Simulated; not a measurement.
Electronic density of states of amorphous silicon (Si$_{64}$), density 2.29 g/cm³, on a 2×2×2 Γ-centred mesh with a Gaussian width of 0.1 eV; energies count from the Fermi level. Cell and mesh are small, so fine structure isn't converged. Method: PBE, scalar-relativistic without spin-orbit coupling (plane waves to 420 eV, PAW). Sampling: a 2×2×2 Γ-centred mesh; Fermi-Dirac width 0.05 eV; no spin polarisation. The levels at the Fermi energy are partly filled. A closed spacing in one fast-quenched cell at PBE doesn't show the material to be a metal.

The cell was made by melting and quenching with the CHGNet potential and then relaxed with DFT. The hot cell started wider than the set density and was brought back towards it in steps. It is the lowest in DFT energy of 2 quenches. It is a model cell: composition and starting density were chosen by hand, and all elements were melted together. No dispersion term was used. A short ab initio anneal came between quench and relaxation. Its density started from a set value of 2.29 and ended at 2.29 g/cm³. The simulated quench (nominally 58 K/ps over its main leg) is rapid and tends to freeze in more defects than a deposited or slowly cooled glass has. Values belong to this one cell and scatter from quench to quench. The volume was free in the relaxation, at fixed shape. Stress components on the final sampling reach 1.4 GPa. On a 2×2×2 Γ-centred mesh force components of up to 0.24 eV/Å stay, since the relaxation ran on one k-point at (1/4, 1/4, 1/4).

| E - EF (eV) | states/(eV atom) |
|---|---|
| -12.00 | 0.11 |
| -11.90 | 0.12 |
| -11.80 | 0.15 |
| -11.70 | 0.16 |
| -11.60 | 0.14 |
| -11.50 | 0.16 |
| -11.40 | 0.16 |
| -11.30 | 0.17 |
| -11.20 | 0.25 |
| -11.10 | 0.27 |
| -11.00 | 0.24 |
| -10.90 | 0.20 |
| -10.80 | 0.20 |
| -10.70 | 0.18 |
| -10.60 | 0.20 |
| -10.50 | 0.23 |
| -10.40 | 0.23 |
| -10.30 | 0.26 |
| -10.20 | 0.27 |
| -10.10 | 0.30 |
| -10.00 | 0.32 |
| -9.90 | 0.31 |
| -9.80 | 0.27 |
| -9.70 | 0.29 |
| -9.60 | 0.27 |
| -9.50 | 0.22 |
| -9.40 | 0.27 |
| -9.30 | 0.31 |
| -9.20 | 0.32 |
| -9.10 | 0.33 |
| -9.00 | 0.29 |
| -8.90 | 0.27 |
| -8.80 | 0.29 |
| -8.70 | 0.32 |
| -8.60 | 0.29 |
| -8.50 | 0.26 |
| -8.40 | 0.26 |
| -8.30 | 0.22 |
| -8.20 | 0.23 |
| -8.10 | 0.24 |
| -8.00 | 0.24 |
| -7.90 | 0.25 |
| -7.80 | 0.25 |
| -7.70 | 0.29 |
| -7.60 | 0.32 |
| -7.50 | 0.27 |
| -7.40 | 0.26 |
| -7.30 | 0.28 |
| -7.20 | 0.28 |
| -7.10 | 0.28 |
| -7.00 | 0.28 |
| -6.90 | 0.28 |
| -6.80 | 0.28 |
| -6.70 | 0.28 |
| -6.60 | 0.25 |
| -6.50 | 0.23 |
| -6.40 | 0.28 |
| -6.30 | 0.29 |
| -6.20 | 0.23 |
| -6.10 | 0.24 |
| -6.00 | 0.27 |
| -5.90 | 0.32 |
| -5.80 | 0.28 |
| -5.70 | 0.25 |
| -5.60 | 0.27 |
| -5.50 | 0.32 |
| -5.40 | 0.29 |
| -5.30 | 0.30 |
| -5.20 | 0.34 |
| -5.10 | 0.28 |
| -5.00 | 0.25 |
| -4.90 | 0.32 |
| -4.80 | 0.31 |
| -4.70 | 0.30 |
| -4.60 | 0.37 |
| -4.50 | 0.38 |
| -4.40 | 0.43 |
| -4.30 | 0.45 |
| -4.20 | 0.46 |
| -4.10 | 0.44 |
| -4.00 | 0.43 |
| -3.90 | 0.45 |
| -3.80 | 0.45 |
| -3.70 | 0.53 |
| -3.60 | 0.56 |
| -3.50 | 0.53 |
| -3.40 | 0.52 |
| -3.30 | 0.51 |
| -3.20 | 0.45 |
| -3.10 | 0.52 |
| -3.00 | 0.55 |
| -2.90 | 0.52 |
| -2.80 | 0.57 |
| -2.70 | 0.55 |
| -2.60 | 0.53 |
| -2.50 | 0.56 |
| -2.40 | 0.56 |
| -2.30 | 0.58 |
| -2.20 | 0.56 |
| -2.10 | 0.55 |
| -2.00 | 0.55 |
| -1.90 | 0.55 |
| -1.80 | 0.52 |
| -1.70 | 0.46 |
| -1.60 | 0.49 |
| -1.50 | 0.55 |
| -1.40 | 0.56 |
| -1.30 | 0.46 |
| -1.20 | 0.39 |
| -1.10 | 0.33 |
| -1.00 | 0.29 |
| -0.90 | 0.33 |
| -0.80 | 0.32 |
| -0.70 | 0.27 |
| -0.60 | 0.24 |
| -0.50 | 0.21 |
| -0.40 | 0.18 |
| -0.30 | 0.16 |
| -0.20 | 0.14 |
| -0.10 | 0.16 |
| 0.00 | 0.22 |
| 0.10 | 0.27 |
| 0.20 | 0.32 |
| 0.30 | 0.34 |
| 0.40 | 0.32 |
| 0.50 | 0.35 |
| 0.60 | 0.36 |
| 0.70 | 0.38 |
| 0.80 | 0.41 |
| 0.90 | 0.44 |
| 1.00 | 0.50 |
| 1.10 | 0.52 |
| 1.20 | 0.49 |
| 1.30 | 0.45 |
| 1.40 | 0.50 |
